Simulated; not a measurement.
Rock-salt NaH was calculated with PBE (PAW).

A relaxed, unreconstructed slab of the (110) face has 16 atoms, two equal faces of 16.509 Å² each and an energy of -12020.5129 eV. A bulk cell of 4 atoms with the same orientation and in-plane k mesh has -3005.3648 eV. Energies are extrapolated to zero smearing.

Numerical settings: plane-wave cutoff 500 eV, 6×8×1 k mesh (along the axes of the cell as run), gaussian smearing 0.02 eV, scalar-relativistic PAW data made under PBE.

Worked out: γ = (E_slab − N E_bulk per atom)/2A = [-12020.5129 − 16 × (-3005.3648/4)]/(2 × 16.509) = 0.0287 eV/Å². With 16.022 J/m² per eV/Å² this is 0.46 J/m², or 0.47 eV per surface cell and face.
